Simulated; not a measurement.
N2 on the (111) surface of silicon (2x2 Si adatom at T4; a constructed slab, bottom: 4 H on 4 bottom sites), one in a cell of 52 Å², energies for each. Energies are against N2(g), without zero-point or thermal terms; each row is named by its start (#2, #3: further inequivalent places of a kind).

The numbers are results of PBE with D3(BJ) dispersion (plane waves to 420 eV, PAW), not measurements.

Set-up: 39 atoms, 12.9 Å thick at the start with caps and adatoms under the adsorbate (thin: gaps and levels are the slab's own); mesh 3x3x1; 0.01 eV smearing; dipole correction on; 20 atoms held, the rest relaxed; each run with such symmetry as its start has; no spin, no spin-orbit, no U.

A negative adsorption energy means that the adsorbate is more stable on the surface than in its reference. Starts that drift may end in the same place. Heights count from the host atoms within 0.3 Å of the top one.

```json
[
 {"starting site": "top Si", "E_ads (eV)": "-0.05", "height (Å)": "3.50", "nearest host atom (Å)": "Si 3.50", "bonded to": "none within bonding distance", "change of the vacuum step (eV)": "-0.15", "lateral drift (Å)": "0.0"},
 {"starting site": "top Si #2", "E_ads (eV)": "-0.03", "height (Å)": "3.46", "nearest host atom (Å)": "Si 4.17", "bonded to": "none within bonding distance", "change of the vacuum step (eV)": "0.01", "lateral drift (Å)": "0.0"},
 {"starting site": "over Si at depth 1.3 Å", "E_ads (eV)": "-0.15", "height (Å)": "1.35", "nearest host atom (Å)": "Si 3.55", "bonded to": "none within bonding distance", "change of the vacuum step (eV)": "0.02", "lateral drift (Å)": "2.3"},
 {"starting site": "bridge Si-Si (span 4.5 Å)", "E_ads (eV)": "-0.08", "height (Å)": "2.75", "nearest host atom (Å)": "Si 3.67", "bonded to": "none within bonding distance", "change of the vacuum step (eV)": "-0.06", "lateral drift (Å)": "0.2"}
]
```
